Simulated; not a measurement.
Take ZrSe$_{2}$ in the CdI2 type structure (space group P-3m1, No. 164; a = 3.660 Å, c = 5.841 Å; layered, stacked along the Cartesian z axis; relaxed with 0.1 eV smearing) as the base. Axes: x lies along a and z along c of the hexagonal cell.

All numbers come from PBEsol-D3(BJ)/PAW, spin-orbit coupling left out. At this level the base is a semimetal (bands overlap by about 0.39 eV) and its cell is clearly smaller than the measured one, whereas real ZrSe$_{2}$ is a semiconductor; the stresses belong to this contracted, semimetallic state.

The change: the cell is compressed by 2.00 % along x with no lateral relaxation; the atoms relax in the strained cell.

Problem. Predict the stress tensor and what it implies for the stiffness.

Solution. Stress of the strained cell less that of the base (GPa, compression positive):
```
    2.4     0.0     0.0
    0.0     0.4    -0.2
    0.0    -0.2     0.4
```

Then −Δσ_ii/ε with ε = -0.0200 gives secant stiffness values (nonlinear terms included at this strain): C11 ≈ 120 GPa, C12 ≈ 22 GPa and C13 ≈ 18 GPa.

Whether these cells are dynamically stable was not tested. All final runs are without spin polarisation.
